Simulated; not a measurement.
# The (111) surface of rock-salt AgCl in its 1x1 cell (cut with top plane Ag, bottom plane Ag), relaxed from an ideal cut (the real face may reconstruct), outermost plane spacing 1.62 Å in the ideal cut (one of several cuts of this face), with 1 Ag a cell over the bulk's ratio

Calculation: PBE (plane waves to 420 eV, PAW).

Slab: 9 atoms, Ag5Cl4, 13.0 Å thick at the start; k 7x7x1, smearing 0.025 eV, dipole-corrected; all atoms relaxed; held to the start's symmetry, so lower structures may exist; spin-polarised from one start with parallel moments (other orders not tried), no spin-orbit, no U. The slab shows no gap on its mesh. The starting moment vanished.

```json
{
  "ionisation potential (bulk valence edge below the top vacuum level)": "5.49 eV",
  "energy_released_by_relaxation": "0.009 eV",
  "cost": "roughly 2.1 core-minutes"
}
```
